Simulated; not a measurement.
The parent structure is NbN in the rock salt structure (space group Fm-3m, No. 225).

```
NbN
1.0
    0.00000     2.20561     2.20561
    2.20561     0.00000     2.20561
    2.20561     2.20561     0.00000
N Nb
1 1
Direct
  0.00000   0.00000   0.00000
  0.50000   0.50000   0.50000
```

Method: r2SCAN/PAW, no SOC.

Base values:

The density is 8.27 g/cm³, the shortest interatomic distance is 2.206 Å and the band gap is zero.

It is then changed as follows: hydrostatic tension (pressure −1 GPa).

Predict the new density, shortest interatomic distance and band gap.

The density shrinks by 0.026 g/cm³ (8.27 g/cm³ → 8.25 g/cm³); the shortest interatomic distance increases by 0.002 Å (2.206 Å → 2.208 Å); the band gap is still zero.

Load acts through the strain it causes; cell and atoms are relaxed under it. Stability against distortions was not tested. The final runs are not spin-polarised.
